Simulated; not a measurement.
(Ru,Os)Si alloys, FeSi (B20) type start, 16-atom cells

Cells and atoms relaxed. Order is of the mixed sites (0 random, negative unlike neighbours favoured); cells of high symmetry are ordered arrangements. Sheared cells and those that changed their type are left out. Enthalpies are against end members in the FeSi (B20) type type. The FeSi (B20) type type need not be the stable form of every end member, so that mixing against the stable forms can cost more.

The numbers are results of PBE (plane waves to 420 eV, PAW), not measurements. Scalar-relativistic, without spin–orbit coupling; the runs are not spin-polarised.

```json
[
 {"site fractions": "(1) Ru 0.125, Os 0.875", "space group": "R3", "order in the first shell": "-0.14", "volume (Å³/atom)": "…", "mixing enthalpy (meV a site of the first mixed sublattice)": "-6"},
 {"site fractions": "(2) Ru 0.250, Os 0.750", "space group": "P1", "order in the first shell": "-0.11", "volume (Å³/atom)": "13.60", "mixing enthalpy (meV a site of the first mixed sublattice)": "-9"},
 {"site fractions": "(3) Ru 0.500, Os 0.500", "space group": "R3", "order in the first shell": "0.00", "volume (Å³/atom)": "13.49", "mixing enthalpy (meV a site of the first mixed sublattice)": "-12"},
 {"site fractions": "(4) Ru 0.500, Os 0.500", "space group": "P2_1", "order in the first shell": "-0.33", "volume (Å³/atom)": "13.49", "mixing enthalpy (meV a site of the first mixed sublattice)": "-14"},
 {"site fractions": "(5) Ru 0.500, Os 0.500", "space group": "R3", "order in the first shell": "0.00", "volume (Å³/atom)": "13.49", "mixing enthalpy (meV a site of the first mixed sublattice)": "-12"},
 {"site fractions": "(6) Ru 0.750, Os 0.250", "space group": "P1", "order in the first shell": "-0.11", "volume (Å³/atom)": "13.38", "mixing enthalpy (meV a site of the first mixed sublattice)": "-9"},
 {"site fractions": "(7) Ru 0.875, Os 0.125", "space group": "R3", "order in the first shell": "-0.14", "volume (Å³/atom)": "13.33", "mixing enthalpy (meV a site of the first mixed sublattice)": "-5"}
]
```

**Question.** Fill in the missing entries.

**Answer.** 
- (1) Ru 0.125, Os 0.875, volume (Å³/atom): 13.67
